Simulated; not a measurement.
**Worked sum: reaction energy**

This concerns the reaction energy. Reaction: SnO (P4/nmm) → 1/2 SnO2 (rutile) + 1/2 Sn (white tin). Negative: the products are lower in energy.

SnO2 (rutile, P4₂/mnm), 6 atoms in the cell. Conventional cell: a = b = 4.7933 Å, c = 3.2303 Å, α = β = γ = 90.00°.

SnO (P4/nmm), 4 atoms in the cell; metallic (partly filled levels) with PBE. Conventional cell: a = 3.837 Å, b = 3.837 Å, c = 4.760 Å, α = 90.00°, β = 90.00°, γ = 90.00°.

Setting: static, neutral cells (PAW) whose structures rest at the PBE+D3(BJ) level. The program runs with its default PAW set. Other levels take these structures. The lattices are those relaxed with PBE+D3(BJ), so at other levels the solids can be strained. The runs are scalar-relativistic, without spin-orbit coupling.

Total energies of the cells in eV, at zero smearing width. They compare only within one column; the weights balance every element.

```csv
cell,atoms,weight,r2SCAN+D4
SnO2 (rutile),6,+1,-14352.98582
Sn (white tin),2,+1,-12077.30681
SnO (P4/nmm),4,−2,-13215.05664
```

r2SCAN+D4: (-14352.98582) + (-12077.30681) − 2 × (-13215.05664) = -0.179 eV; dividing by 4 gives -0.04 eV.

What follows from the r2SCAN+D4 value: Per mole of the reaction as written, -0.045 eV × 96.485 = -4.3 kJ.
